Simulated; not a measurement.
C on the Ga site in zinc-blende GaN. Computed with PBE, PAW (plane waves to 420 eV).

Input file:

Input:
```yaml
crystal:
  lattice:
    - [9.0971308, 0.0, 0.0]
    - [0.0, 0.0, -9.0971308]
    - [0.0, 9.0971308, 0.0]
  atoms:
    - { symbol: C, position: [0.0024005711, -0.0028434901, 0.0054453888] }
    - { symbol: Ga, position: [0.0040596326, 0.2532405791, 0.2459357083] }
    - { symbol: Ga, position: [0.2491130753, -0.0062753859, 0.248174258] }
    - { symbol: Ga, position: [0.2549901772, 0.2456954507, 0.0002634858] }
    - { symbol: N, position: [0.1194016369, 0.1277890839, 0.372907208] }
    - { symbol: N, position: [0.1235722008, 0.3742342729, 0.1186066059] }
    - { symbol: N, position: [0.375161472, 0.1190809309, 0.1279049932] }
    - { symbol: N, position: [0.3751756628, 0.3742103129, 0.3755694706] }
    - { symbol: Ga, position: [-0.0008569424, 0.0004826217, 0.5001071722] }
    - { symbol: Ga, position: [0.0015233364, 0.2438336797, 0.7482233803] }
    - { symbol: Ga, position: [0.2512496778, -0.0064552284, 0.7505184297] }
    - { symbol: Ga, position: [0.2493584535, 0.2496850807, 0.499315892] }
    - { symbol: N, position: [0.1267839493, 0.1281356899, 0.8694786405] }
    - { symbol: N, position: [0.1256137633, 0.3753667842, 0.6256837571] }
    - { symbol: N, position: [0.3757636473, 0.1245427247, 0.6254318587] }
    - { symbol: N, position: [0.3741883167, 0.3751386399, 0.8755483695] }
    - { symbol: Ga, position: [0.0008796348, 0.4996142801, -0.0002371132] }
    - { symbol: Ga, position: [-0.0033706578, 0.7546694033, 0.2532149301] }
    - { symbol: Ga, position: [0.2501176066, 0.4990498116, 0.2497508603] }
    - { symbol: Ga, position: [0.2474991981, 0.7439522115, -0.0008189514] }
    - { symbol: N, position: [0.1243581799, 0.6243441018, 0.3746303727] }
    - { symbol: N, position: [0.1202329968, 0.8727979951, 0.1210090988] }
    - { symbol: N, position: [0.3746962724, 0.6258798828, 0.1253351354] }
    - { symbol: N, position: [0.3758952103, 0.8749090666, 0.3754112049] }
    - { symbol: Ga, position: [0.0006204188, 0.4995563246, 0.5006300734] }
    - { symbol: Ga, position: [0.0008836918, 0.7557968779, 0.7530192271] }
    - { symbol: Ga, position: [0.2504338906, 0.4995379637, 0.7492403809] }
    - { symbol: Ga, position: [0.2501844545, 0.7490842468, 0.4996742202] }
    - { symbol: N, position: [0.1271524053, 0.6236878666, 0.8810947432] }
    - { symbol: N, position: [0.1209246492, 0.8763471327, 0.6199922873] }
    - { symbol: N, position: [0.3745773224, 0.6245008054, 0.625742232] }
    - { symbol: N, position: [0.3687941858, 0.8771994659, 0.874611854] }
    - { symbol: Ga, position: [0.5007257205, 0.0006689875, -0.0000674192] }
    - { symbol: Ga, position: [0.5003447953, 0.2504445095, 0.2508138104] }
    - { symbol: Ga, position: [0.7441302306, -0.0015806643, 0.2525588561] }
    - { symbol: Ga, position: [0.7552034033, 0.2463921482, 0.0018461952] }
    - { symbol: N, position: [0.6252286086, 0.1243273363, 0.3743115078] }
    - { symbol: N, position: [0.6247574962, 0.3747263288, 0.1259192692] }
    - { symbol: N, position: [0.8726436244, 0.1188782055, 0.1243132956] }
    - { symbol: N, position: [0.8747557843, 0.3749048084, 0.3740460309] }
    - { symbol: Ga, position: [0.5002007262, -0.0000185113, 0.4990314309] }
    - { symbol: Ga, position: [0.500761518, 0.249521366, 0.749587981] }
    - { symbol: Ga, position: [0.7443653335, -0.0026780176, 0.7478600952] }
    - { symbol: Ga, position: [0.7490294805, 0.2501142882, 0.50015424] }
    - { symbol: N, position: [0.6192321542, 0.1271212487, 0.872605695] }
    - { symbol: N, position: [0.6245369369, 0.375462939, 0.6257416332] }
    - { symbol: N, position: [0.8805015519, 0.1284061771, 0.6237227679] }
    - { symbol: N, position: [0.8792996997, 0.3798823155, 0.8739155578] }
    - { symbol: Ga, position: [0.5007135104, 0.5006802852, 0.0000829146] }
    - { symbol: Ga, position: [0.5009384346, 0.7502636016, 0.2498308418] }
    - { symbol: Ga, position: [0.7499298908, 0.499782526, 0.2509625745] }
    - { symbol: Ga, position: [0.745907092, 0.7452653519, 0.0020812614] }
    - { symbol: N, position: [0.6245274146, 0.6244412522, 0.3743342495] }
    - { symbol: N, position: [0.6309610456, 0.8763149704, 0.1274974439] }
    - { symbol: N, position: [0.8770987532, 0.6191954999, 0.1226754676] }
    - { symbol: N, position: [0.8704086821, 0.8748568158, 0.3797328359] }
    - { symbol: Ga, position: [0.4999052779, 0.4991780252, 0.4994576486] }
    - { symbol: Ga, position: [0.500191594, 0.7498535836, 0.7509594862] }
    - { symbol: Ga, position: [0.7493216372, 0.5000320668, 0.7492805867] }
    - { symbol: Ga, position: [0.7493684385, 0.7500739973, 0.4992420987] }
    - { symbol: N, position: [0.6247284533, 0.6255222201, 0.8757951782] }
    - { symbol: N, position: [0.6252680263, 0.8759228275, 0.6247648168] }
    - { symbol: N, position: [0.8754129862, 0.6253046775, 0.6241542022] }
    - { symbol: N, position: [0.8743892838, 0.8774789014, 0.8810813248] }
  host:
    repeats: [2, 2, 2]
    atoms:
      - { symbol: Ga, position: [0.0, 0.0, 0.0] }
      - { symbol: Ga, position: [0.0, 0.5, 0.5] }
      - { symbol: Ga, position: [0.5, 0.0, 0.5] }
      - { symbol: Ga, position: [0.5, 0.5, 0.0] }
      - { symbol: N, position: [0.25, 0.25, 0.75] }
      - { symbol: N, position: [0.25, 0.75, 0.25] }
      - { symbol: N, position: [0.75, 0.25, 0.25] }
      - { symbol: N, position: [0.75, 0.75, 0.75] }
basis:
  ecutwfc: 420
  ecutrho_ratio: 4
  xc_grid: 2
kpoints:
  mp_grid: { grid: [2, 2, 2], shift: [0.5, 0.5, 0.5] }
hamiltonian:
  xc: pbe
  dispersion: none
  pseudopotentials: { kind: paw }
total_charge: 1
scf:
  n_extra_bands: 22
  occupations: { method: fermi_dirac, width: 0.01 }
relax:
  f_tol: 0.02
  max_steps: 90
checkpoint:
  write: qp1m0.run
  write_every: 1000
output:
  forces: true
  charged_corrections:
    epsilon: 6.15
    static_epsilon: 11.002
    defect_position: [0.0, 0.0, 0.0]
```

Output (later SCF tables left out, long numbers rounded):

```
Relaxation: its limit of steps is 90 (relax.max_steps)
WARN dft: RAYON_NUM_THREADS=4 ignored (pool sized by the plan → 4); use --threads N
Pseudopotentials: kind: paw
Pseudopotential: C, paw, valence charge 4
Pseudopotential: Ga, paw, valence charge 13
Pseudopotential: N, paw, valence charge 5
Functional definition: PBE
Crystal: 64 atoms, lattice volume = 752.858 Å³
Basis set: ecut = 420 eV, 14771 PW (Γ), exchange–correlation on 128×128×128 points (8 copies of the dense FFT grid, shifted against one another)
Bands: 305, of which v1, the nominal top of the filled ones, is band 283 counted from 1 (282 counted from 0)
Symmetry: 1 space group operations
Space group: P1 (ITA 1), of the structure as read, at distance tolerance 9.1e-5 Å
k-points: 4 of 8 (time reversal used)
Initial density: superposition of atomic densities (neutral atoms scaled as one to the charged cell's electrons …
Initial wavefunctions: pseudopotential atomic-orbital guess
Eigensolver: davidson
Functional: x = pbe(κ = 0.804, μ = 0.219515), c = pbe(β = 0.066725)
SCF iter   1: F=—  HF=-129843.318418 eV  |F-HF|=—  |Δ(HF+E_count)|=         —  Δρ=9.71e-3  dr2=1.18e0  ethr=1.77e-3  ⟨swp⟩=6.0  Hψ=4327  notcnv=0  defer=40
all-band conjugate gradients solve this SCF's bands
preconditioner: auto → Resta (q_TF=auto, 2.602 Å⁻¹)
SCF iter   2: F=—  HF=-129843.079504 eV  |F-HF|=—  |Δ(HF+E_count)|=   2.39e-1  Δρ=3.77e-3  dr2=2.72e-1  ethr=2.08e-4  ⟨swp⟩=3.0  Hψ=2536  notcnv=0  defer=68
SCF iter   3: F=—  HF=-129843.013759 eV  |F-HF|=—  |Δ(HF+E_count)|=   6.57e-2  Δρ=1.83e-3  dr2=4.20e-2  ethr=4.81e-5  ⟨swp⟩=4.0  Hψ=2316  notcnv=0  defer=68
SCF iter   4: F=—  HF=-129843.000473 eV  |F-HF|=—  |Δ(HF+E_count)|=   1.33e-2  Δρ=8.30e-4  dr2=5.40e-3  ethr=7.41e-6  ⟨swp⟩=3.0  Hψ=2188  notcnv=0  defer=68
SCF iter   5: F=—  HF=-129843.000983 eV  |F-HF|=—  |Δ(HF+E_count)|=   5.10e-4  Δρ=2.52e-4  dr2=5.36e-4  ethr=9.54e-7  ⟨swp⟩=2.0  Hψ=2372  notcnv=0  defer=68
SCF iter   6: F=—  HF=-129843.000912 eV  |F-HF|=—  |Δ(HF+E_count)|=   7.12e-5  Δρ=6.78e-5  dr2=4.91e-5  ethr=9.47e-8  ⟨swp⟩=2.0  Hψ=2284  notcnv=0  defer=68
SCF iter   7: F=-129843.000926 eV  HF=-129843.000930 eV  |F-HF|=4.01e-6  |Δ(HF+E_count)|=   1.77e-5  Δρ=3.42e-5  dr2=9.00e-6  ethr=1.77e-9  ⟨swp⟩=4.0  Hψ=4508  notcnv=0
SCF 1 converged in 7 iterations: F = -129843.000926 eV  dr2 = 9.00e-6
relax step   1: F+E_penalty+E_count = -129843.00092561 eV  Δ(F+E_penalty+E_count) = +0.000e0 eV  max|allowed force component| = 2.467e0 eV/Å  Δτ_max = 0.0000 Å  (7 SCF iters, dr2 threshold 1.00e-5 eV, accepted)
relax step   2: F+E_penalty+E_count = -129845.26774266 eV  Δ(F+E_penalty+E_count) = -2.267e0 eV  max|allowed force component| = 1.705e0 eV/Å  Δτ_max = 0.1952 Å  (6 SCF iters, dr2 threshold 1.00e-4 eV, accepted)
relax step   3: F+E_penalty+E_count = -129846.80212733 eV  Δ(F+E_penalty+E_count) = -1.534e0 eV  max|allowed force component| = 5.466e-1 eV/Å  Δτ_max = 0.1972 Å  (6 SCF iters, dr2 threshold 1.00e-4 eV, accepted)
relax step   4: F+E_penalty+E_count = -129846.88911915 eV  Δ(F+E_penalty+E_count) = -8.699e-2 eV  max|allowed force component| = 1.369e-1 eV/Å  Δτ_max = 0.0634 Å  (6 SCF iters, dr2 threshold 3.07e-5 eV, accepted)
relax step   5: F+E_penalty+E_count = -129846.90112722 eV  Δ(F+E_penalty+E_count) = -1.201e-2 eV  max|allowed force component| = 1.506e-2 eV/Å  Δτ_max = 0.0109 Å  (6 SCF iters, dr2 threshold 1.18e-6 eV, accepted)
relax step   6: F+E_penalty+E_count = -129846.90112748 eV  Δ(F+E_penalty+E_count) = -2.564e-7 eV  max|allowed force component| = 1.512e-2 eV/Å  Δτ_max = 0.0000 Å  (4 SCF iters, accepted)
NSCF: frozen V_eff on 4 k-points
the band table was solved once a step of the walk had ended and its energy, with any forces and stress, was formed, with the checks that follow a solve (4316 …
SCF converged after 4 iterations
Stability not checked: this state was not tested for a lower state beside it, because too few of the mixer's solves of this state at the end of the SCF gave a …
Free energy (F): -129846.901127 eV
Harris-Foulkes:  -129846.901127 eV  (|F-HF|=1.64e-9)
Internal energy: -129846.901127 eV  (E = F + TS)
E sigma→0 (E₀):  -129846.901127 eV
Fermi energy:    10.236087 eV
--- Per-component energies (eV) ---
  E_band       = -475.102440
  E_kinetic    = 7802.033847
  E_local      = -61678.216778  (includes V_loc(G=0)·N_el)
  E_nonlocal   = 14766.507967
  E_hartree    = 28235.708048
  E_xc         = -4067.625666
  E_vxc        = -4250.233041  (∫ρ·V_xc dr)
  E_paw        = -65954.833197  (= ΣΔE_a)
  E_vpaw       = -13586.614671  (= ΣTr[D̂ρ^β])
  E_aug_tail   = 0.000550  (compensation charges beyond the density's cutoff)
  E_ewald      = -48950.475898
  E_smearing   = -0.000000  (= −TS)
  E_closure    = -0.000000  (closes the sum)
  E_deformation_potential = 17.235995  (in the stress; not in F)
  Σ components = -129846.901127   (vs F -129846.901127, Δ=0.00e0)
  [band-id]    e_kinetic+e_local+e_nonlocal+2·e_hartree+e_vxc+e_vpaw+e_augmentation_tail = -475.106030   (vs E_band -475.102440, Δ=-3.59e-3)
--- Forces (eV/Å), atoms counted from 1 ---
  atom   1  C     -0.00232920    -0.00125118    -0.00004873
  atom   2  Ga     0.00088136    -0.00945331     0.00870809
  atom   3  Ga    -0.01158927    -0.00872036    -0.00239456
  atom   4  Ga    -0.00783859     0.00177411     0.00927052
  atom   5  N      0.00606092     0.00557355    -0.00485072
  atom   6  N      0.00657047     0.00442371    -0.00764608
  atom   7  N      0.00529741     0.00661660    -0.00391815
  atom   8  N     -0.00451837    -0.00411657     0.00254019
  atom   9  Ga    -0.00318645     0.00097339     0.00057880
  atom  10  Ga    -0.00492516     0.00288707     0.00180973
  atom  11  Ga    -0.00939401     0.00491102     0.00306559
  atom  12  Ga     0.00254471    -0.00836046    -0.00255915
  atom  13  N      0.01149855    -0.00312271    -0.00652971
  atom  14  N     -0.00211800     0.00381495     0.00317798
  atom  15  N     -0.00576895     0.00057730     0.00387589
  atom  16  N     -0.00430386     0.00480369     0.00305928
  atom  17  Ga    -0.00188226     0.00080736    -0.00041305
  atom  18  Ga    -0.00423423    -0.00420404    -0.00317183
  atom  19  Ga     0.00208233     0.00218912     0.01066961
  atom  20  Ga    -0.00754674    -0.00280737    -0.00646980
  atom  21  N     -0.00346027    -0.00417475    -0.00207508
  atom  22  N      0.01512038     0.01077712     0.00318001
  atom  23  N     -0.00350407    -0.00527805     0.00179686
  atom  24  N     -0.00315854    -0.00113881    -0.00336738
  atom  25  Ga    -0.00413748    -0.00266487    -0.00173638
  atom  26  Ga     0.00264264     0.00634478    -0.00733297
  atom  27  Ga     0.00291584    -0.00212916    -0.00989862
  atom  28  Ga     0.00372223     0.01288411     0.00130058
  atom  29  N      0.00587495    -0.00231503     0.00645622
  atom  30  N      0.00606987    -0.00682381     0.00297360
  atom  31  N     -0.00311145     0.00183145    -0.00217347
  atom  32  N      0.00487268    -0.00256302     0.00494005
  atom  33  Ga     0.00359691    -0.00155705     0.00113598
  atom  34  Ga    -0.00739647     0.00333558    -0.00383303
  atom  35  Ga     0.00503660    -0.00714244     0.00447578
  atom  36  Ga     0.00015210    -0.00523872     0.00621401
  atom  37  N     -0.00025697    -0.00295364     0.00112528
  atom  38  N      0.00165065    -0.00216339     0.00195260
  atom  39  N     -0.00382744     0.01098473    -0.01385957
  atom  40  N      0.00759214    -0.00079535     0.00111994
  atom  41  Ga     0.00465384     0.00021725     0.00343570
  atom  42  Ga     0.01374174    -0.00105285    -0.00166098
  atom  43  Ga     0.00189937     0.00408191    -0.00438961
  atom  44  Ga    -0.00246241     0.01417416    -0.00070381
  atom  45  N     -0.00683826    -0.00211449    -0.00288566
  atom  46  N      0.00150943    -0.00073242     0.00069235
  atom  47  N     -0.00108590    -0.00600844    -0.00108031
  atom  48  N      0.00002902    -0.00161554    -0.00525478
  atom  49  Ga     0.00105192     0.00026167    -0.00415653
  atom  50  Ga     0.01256186    -0.00235807    -0.00225432
  atom  51  Ga    -0.00052536     0.00188060    -0.01191936
  atom  52  Ga     0.00272353     0.00402590    -0.00629679
  atom  53  N      0.00097198    -0.00261088    -0.00072003
  atom  54  N     -0.00763956     0.00497693     0.00431037
  atom  55  N     -0.00051273     0.00552047     0.00862698
  atom  56  N     -0.00307076     0.00765337     0.00351556
  atom  57  Ga     0.00245531     0.00297524     0.00137026
  atom  58  Ga    -0.00836252    -0.00168301     0.00213736
  atom  59  Ga    -0.00524260    -0.00421413     0.01070743
  atom  60  Ga    -0.00133357    -0.01020768    -0.00013539
  atom  61  N      0.00006686     0.00371913    -0.00103473
  atom  62  N     -0.00171822    -0.00085242    -0.00593371
  atom  63  N      0.00446670     0.00010443    -0.00001513
  atom  64  N     -0.00304077    -0.01266987     0.01251105
  max |Σ_I F_I| component: 1.42e-5 eV/Å
--- Charged-cell corrections in eV (Makov–Payne, q = +1.000 e, ε = 11.002) ---
  F (periodic)     = -129846.901127  (uncorrected; the corrections below are reported, never added to it)
  E_corr1          = +0.204104  (monopole, q²α_M/2εL)
  F Makov-Payne    = -129846.697024  (F + E_corr1; no measured alignment; for a localised charge, not one spread in a band: unchecked)
  no potential alignment in this run, which stands beside a crystal …
--- Band table (eV) ---
--- Relaxed structure (6 steps of the walk, 6 accepted, 0 SCFs on fresh bases) ---
  F+E_penalty+E_count = -129846.90112748 eV   max|allowed force component| = 1.512e-2 eV/Å
  atoms:
    - { symbol: C, position: [-0.000236, -0.000526, 7.27697e-06] }
    - { symbol: Ga, position: [0.003433, 0.244023, 0.244550] }
    - { symbol: Ga, position: [0.244345, 0.003131, 0.244513] }
    - { symbol: Ga, position: [0.244296, 0.244056, 0.003629] }
    - { symbol: N, position: [0.124215, 0.123902, 0.374940] }
    - { symbol: N, position: [0.124181, 0.374444, 0.124424] }
    - { symbol: N, position: [0.374719, 0.123926, 0.124379] }
    - { symbol: N, position: [0.374418, 0.374103, 0.374608] }
    - { symbol: Ga, position: [-0.000211, -0.000502, 0.499995] }
    - { symbol: Ga, position: [-0.003850, 0.243958, 0.755498] }
    - { symbol: Ga, position: [0.244332, -0.004149, 0.755486] }
    - { symbol: Ga, position: [0.249107, 0.248795, 0.500828] }
    - { symbol: N, position: [0.100096, 0.099833, 0.899631] }
    - { symbol: N, position: [0.123123, 0.370502, 0.628956] }
    - { symbol: N, position: [0.370842, 0.122848, 0.628984] }
    - { symbol: N, position: [0.370814, 0.370552, 0.876636] }
    - { symbol: Ga, position: [-0.000223, 0.499500, -1.87926e-05] }
    - { symbol: Ga, position: [-0.003871, 0.754992, 0.244478] }
    - { symbol: Ga, position: [0.249093, 0.500349, 0.249308] }
    - { symbol: Ga, position: [0.244324, 0.754970, -0.003666] }
    - { symbol: N, position: [0.123105, 0.628460, 0.371028] }
    - { symbol: N, position: [0.100070, 0.899122, 0.100292] }
    - { symbol: N, position: [0.370827, 0.628485, 0.123355] }
    - { symbol: N, position: [0.370822, 0.876156, 0.371038] }
    - { symbol: Ga, position: [-0.000200, 0.499473, 0.500026] }
    - { symbol: Ga, position: [0.003413, 0.754993, 0.755495] }
    - { symbol: Ga, position: [0.249081, 0.498659, 0.750659] }
    - { symbol: Ga, position: [0.249061, 0.750183, 0.499130] }
    - { symbol: N, position: [0.124199, 0.624551, 0.875555] }
    - { symbol: N, position: [0.124195, 0.875074, 0.625063] }
    - { symbol: N, position: [0.374391, 0.624889, 0.625363] }
    - { symbol: N, position: [0.374755, 0.875072, 0.875558] }
    - { symbol: Ga, position: [0.499789, -0.000494, -8.02523e-06] }
    - { symbol: Ga, position: [0.500619, 0.248773, 0.249289] }
    - { symbol: Ga, position: [0.755265, -0.004164, 0.244529] }
    - { symbol: Ga, position: [0.755337, 0.243983, -0.003629] }
    - { symbol: N, position: [0.628755, 0.122810, 0.371029] }
    - { symbol: N, position: [0.628761, 0.370490, 0.123322] }
    - { symbol: N, position: [0.899436, 0.099779, 0.100331] }
    - { symbol: N, position: [0.876408, 0.370528, 0.371011] }
    - { symbol: Ga, position: [0.499779, -0.000494, 0.500030] }
    - { symbol: Ga, position: [0.498940, 0.248828, 0.750686] }
    - { symbol: Ga, position: [0.755304, 0.003146, 0.755498] }
    - { symbol: Ga, position: [0.750447, 0.248830, 0.499121] }
    - { symbol: N, position: [0.624851, 0.123942, 0.875563] }
    - { symbol: N, position: [0.625169, 0.374124, 0.625397] }
    - { symbol: N, position: [0.875334, 0.123948, 0.625023] }
    - { symbol: N, position: [0.875357, 0.374435, 0.875555] }
    - { symbol: Ga, position: [0.499794, 0.499464, -7.31408e-06] }
    - { symbol: Ga, position: [0.498940, 0.750154, 0.249356] }
    - { symbol: Ga, position: [0.750445, 0.498636, 0.249288] }
    - { symbol: Ga, position: [0.755264, 0.754995, 0.003632] }
    - { symbol: N, position: [0.625184, 0.624874, 0.374626] }
    - { symbol: N, position: [0.624824, 0.875067, 0.124431] }
    - { symbol: N, position: [0.875322, 0.624555, 0.124399] }
    - { symbol: N, position: [0.875360, 0.875055, 0.374942] }
    - { symbol: Ga, position: [0.499773, 0.499502, 0.499986] }
    - { symbol: Ga, position: [0.500636, 0.750169, 0.750674] }
    - { symbol: Ga, position: [0.750495, 0.500343, 0.750706] }
    - { symbol: Ga, position: [0.750486, 0.750158, 0.500857] }
    - { symbol: N, position: [0.628768, 0.628468, 0.876659] }
    - { symbol: N, position: [0.628801, 0.876131, 0.629000] }
    - { symbol: N, position: [0.876454, 0.628471, 0.628996] }
    - { symbol: N, position: [0.899406, 0.899198, 0.899694] }
```
